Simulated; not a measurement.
## A computed series for ZnO: carrier doping

Consider ZnO in the wurtzite structure (space group P6_3mc, No. 186; a = 3.2796 Å, c = 5.2933 Å).

Carriers are added at fixed cell, with the atoms relaxed, and with a uniform background; the Fermi–Dirac width is that of 300 K.

All numbers come from PBE, PAW, 420 eV (scalar-relativistic without spin-orbit coupling).

Notes on the quantities. Fermi level from band edge: Fermi level relative to the doped band's edge (positive inside the band; to 0.05 eV).

| case | Fermi level from band edge | gap between the host's bands |
|---|---|---|
| undoped | – | 0.74 eV |
| electrons 1.0×10^21 cm⁻³ | +1.15 eV | 0.72 eV |
| electrons 5.0×10^21 cm⁻³ | +2.40 eV | 0.61 eV |
| electrons 7.0×10^21 cm⁻³ | +2.70 eV | 0.56 eV |
| electrons 1.0×10^22 cm⁻³ | +3.15 eV | 0.49 eV |
| holes 1.0×10^21 cm⁻³ | +0.10 eV | 0.79 eV |
| holes 5.0×10^21 cm⁻³ | +0.25 eV | 0.95 eV |
| holes 7.0×10^21 cm⁻³ | +0.30 eV | 1.03 eV |
| holes 1.0×10^22 cm⁻³ | +0.40 eV | 1.15 eV |

Carriers are added with a uniform compensating background; total energy and stress of such cells depend on the potential's zero and are not compared; many-body gap narrowing is missing at this level. All runs are without spin polarisation, so a magnetic state, which holes in the O 2p bands can favour, was not tried. No phonon test of stability was made.
